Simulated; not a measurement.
Start of a relaxation of CaF2-ML on GaS (CaF2-ML a predicted or substrate-bound sheet, here free; layers strained to one cell):

```xyz
7
Lattice="3.5913 0.0000 0.0000 -1.7957 3.1102 0.0000 0.0000 0.0000 27.6400" Properties=species:S:1:pos:R:3 pbc="T T T"
S      1.7957     1.0367     9.0000
Ga     0.0000     2.0735    10.0900
Ga     0.0000     2.0735    12.5500
S      1.7957     1.0367    13.6400
F      0.0000     0.0000    16.7400
Ca     0.0000     2.0735    17.6900
F      1.7957     1.0367    18.6400
```

All values below come from PBE+D3(BJ) (plane waves to 420 eV, PAW). Spin–orbit coupling is left out. Its k-point mesh 9×9×1, Fermi–Dirac width 0.01 eV. A dipole correction is on.

Held fixed: the whole cell; free forces relaxed under 0.012 eV/Å.

Question: What does it relax into, and how much energy is released?

Answer: The energy falls by 0.019 eV, and the end has space group P3m1, which the start had and the run cannot lower; the largest move of an atom within the cell is 0.232 Å (F5).

```xyz
7
Lattice="3.5913 0.0000 0.0000 -1.7957 3.1102 0.0000 0.0000 0.0000 27.6400" Properties=species:S:1:pos:R:3 pbc="T T T"
S      1.7957     1.0367     9.1751
Ga     0.0000     2.0735    10.2674
Ga     0.0000     2.0735    12.7145
S      1.7957     1.0367    13.8025
F      0.0000     0.0000    16.5084
Ca     0.0000     2.0735    17.4597
F      1.7957     1.0367    18.4225
```
